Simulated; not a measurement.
Electronic density of states of amorphous In24O37Ba, density 6.49 g/cm³, on a 2×2×2 Γ-centred mesh with a Gaussian width of 0.1 eV; energies count from the Fermi level, whose place inside the gap is arbitrary. Cell and mesh are small, so fine structure isn't converged. The bottom of the conduction band is strongly dispersive and is caught at only a few k-points: the small peak at 0.2 to 0.3 eV is its minimum at the zone centre, not an isolated gap state, and the zeros at 0.4 to 1.3 eV and 1.9 to 2.0 eV are artefacts of the mesh, not true gaps. The numbers are results of PBE, scalar-relativistic without spin-orbit coupling (plane waves to 420 eV, PAW), not measurements. Sampling: a 2×2×2 Γ-centred mesh; Fermi-Dirac width 0.02 eV; no spin polarisation. At PBE the levels at the filled edge of the gap are localised (band-tail or defect states).

The cell was made by melting and quenching with the CHGNet potential and then relaxed with DFT. O atoms were pushed apart under 1.9 Å during the dynamics, to hinder bonds among them. The hot cell started wider than the set density and was brought back towards it in steps. It is the lowest in DFT energy of 2 quenches. It is a model cell: composition and starting density were chosen by hand, and all elements were melted together. No dispersion term was used. Its density started from a set value of 6.49 and ended at 6.49 g/cm³. The quench (nominally 280 K/ps over its main leg) was far faster than any real one, so the model tends to hold more defects than a real film. A cell of this size samples the disorder only roughly. The volume was held where the preparation left it and the shape relaxed, at a PBE pressure of -1.2 GPa (tension). Stress components on the final sampling reach 1.3 GPa. On a 2×2×2 Γ-centred mesh force components of up to 0.13 eV/Å stay, since the relaxation ran on the zone centre alone.

| E - EF (eV) | states/(eV atom) |
|---|---|
| -12.00 | 0.80 |
| -11.90 | 0.78 |
| -11.80 | 0.82 |
| -11.70 | 0.69 |
| -11.60 | 0.26 |
| -11.50 | 0.03 |
| -11.40 | 0.00 |
| -11.30 | 0.00 |
| -11.20 | 0.00 |
| -11.10 | 0.00 |
| -11.00 | 0.00 |
| -10.90 | 0.00 |
| -10.80 | 0.01 |
| -10.70 | 0.11 |
| -10.60 | 0.32 |
| -10.50 | 0.25 |
| -10.40 | 0.19 |
| -10.30 | 0.09 |
| -10.20 | 0.01 |
| -10.10 | 0.00 |
| -10.00 | 0.00 |
| -9.90 | 0.00 |
| -9.80 | 0.00 |
| -9.70 | 0.00 |
| -9.60 | 0.00 |
| -9.50 | 0.00 |
| -9.40 | 0.00 |
| -9.30 | 0.00 |
| -9.20 | 0.00 |
| -9.10 | 0.00 |
| -9.00 | 0.00 |
| -8.90 | 0.00 |
| -8.80 | 0.00 |
| -8.70 | 0.00 |
| -8.60 | 0.00 |
| -8.50 | 0.00 |
| -8.40 | 0.00 |
| -8.30 | 0.00 |
| -8.20 | 0.00 |
| -8.10 | 0.00 |
| -8.00 | 0.00 |
| -7.90 | 0.00 |
| -7.80 | 0.00 |
| -7.70 | 0.00 |
| -7.60 | 0.00 |
| -7.50 | 0.00 |
| -7.40 | 0.00 |
| -7.30 | 0.00 |
| -7.20 | 0.00 |
| -7.10 | 0.00 |
| -7.00 | 0.00 |
| -6.90 | 0.00 |
| -6.80 | 0.00 |
| -6.70 | 0.00 |
| -6.60 | 0.00 |
| -6.50 | 0.00 |
| -6.40 | 0.00 |
| -6.30 | 0.00 |
| -6.20 | 0.00 |
| -6.10 | 0.00 |
| -6.00 | 0.00 |
| -5.90 | 0.02 |
| -5.80 | 0.09 |
| -5.70 | 0.24 |
| -5.60 | 0.38 |
| -5.50 | 0.45 |
| -5.40 | 0.50 |
| -5.30 | 0.49 |
| -5.20 | 0.44 |
| -5.10 | 0.44 |
| -5.00 | 0.39 |
| -4.90 | 0.42 |
| -4.80 | 0.50 |
| -4.70 | 0.50 |
| -4.60 | 0.44 |
| -4.50 | 0.38 |
| -4.40 | 0.36 |
| -4.30 | 0.30 |
| -4.20 | 0.25 |
| -4.10 | 0.21 |
| -4.00 | 0.24 |
| -3.90 | 0.34 |
| -3.80 | 0.45 |
| -3.70 | 0.53 |
| -3.60 | 0.56 |
| -3.50 | 0.58 |
| -3.40 | 0.56 |
| -3.30 | 0.56 |
| -3.20 | 0.64 |
| -3.10 | 0.64 |
| -3.00 | 0.61 |
| -2.90 | 0.62 |
| -2.80 | 0.66 |
| -2.70 | 0.76 |
| -2.60 | 0.76 |
| -2.50 | 0.71 |
| -2.40 | 0.68 |
| -2.30 | 0.62 |
| -2.20 | 0.67 |
| -2.10 | 0.74 |
| -2.00 | 0.78 |
| -1.90 | 0.81 |
| -1.80 | 0.87 |
| -1.70 | 0.86 |
| -1.60 | 0.86 |
| -1.50 | 0.92 |
| -1.40 | 0.99 |
| -1.30 | 0.99 |
| -1.20 | 1.00 |
| -1.10 | 1.05 |
| -1.00 | 1.00 |
| -0.90 | 1.03 |
| -0.80 | 1.19 |
| -0.70 | 1.28 |
| -0.60 | 1.18 |
| -0.50 | 0.97 |
| -0.40 | 0.77 |
| -0.30 | 0.44 |
| -0.20 | 0.10 |
| -0.10 | 0.01 |
| 0.00 | 0.00 |
| 0.10 | 0.00 |
| 0.20 | 0.02 |
| 0.30 | 0.02 |
| 0.40 | 0.00 |
| 0.50 | 0.00 |
| 0.60 | 0.00 |
| 0.70 | 0.00 |
| 0.80 | 0.00 |
| 0.90 | 0.00 |
| 1.00 | 0.00 |
| 1.10 | 0.00 |
| 1.20 | 0.00 |
| 1.30 | 0.00 |
| 1.40 | 0.01 |
| 1.50 | 0.05 |
| 1.60 | 0.08 |
| 1.70 | 0.07 |
| 1.80 | 0.03 |
| 1.90 | 0.00 |
| 2.00 | 0.00 |
| 2.10 | 0.02 |
| 2.20 | 0.10 |
| 2.30 | 0.16 |
| 2.40 | 0.08 |
| 2.50 | 0.06 |
| 2.60 | 0.08 |
| 2.70 | 0.05 |
| 2.80 | 0.06 |
| 2.90 | 0.08 |
| 3.00 | 0.07 |
| 3.10 | 0.05 |
| 3.20 | 0.04 |
| 3.30 | 0.09 |
| 3.40 | 0.14 |
| 3.50 | 0.13 |
| 3.60 | 0.17 |
| 3.70 | 0.23 |
| 3.80 | 0.29 |
| 3.90 | 0.29 |
| 4.00 | 0.25 |
| 4.10 | 0.25 |
| 4.20 | 0.23 |
| 4.30 | 0.21 |
| 4.40 | 0.29 |
| 4.50 | 0.37 |
| 4.60 | 0.32 |
| 4.70 | 0.35 |
| 4.80 | 0.42 |
| 4.90 | 0.42 |
| 5.00 | 0.38 |
| 5.10 | 0.42 |
| 5.20 | 0.35 |
| 5.30 | 0.27 |
| 5.40 | 0.24 |
| 5.50 | 0.24 |
| 5.60 | 0.19 |
| 5.70 | 0.17 |
| 5.80 | 0.24 |
| 5.90 | 0.32 |
| 6.00 | 0.33 |
| 6.10 | 0.28 |
| 6.20 | 0.27 |
| 6.30 | 0.32 |
| 6.40 | 0.36 |
| 6.50 | 0.35 |
| 6.60 | 0.35 |
| 6.70 | 0.39 |
| 6.80 | 0.38 |
| 6.90 | 0.35 |
| 7.00 | 0.32 |
| 7.10 | 0.31 |
| 7.20 | 0.31 |
| 7.30 | 0.32 |
| 7.40 | 0.37 |

The level gap on this mesh is 0.54 eV; the broadening fills part of it in the curve.
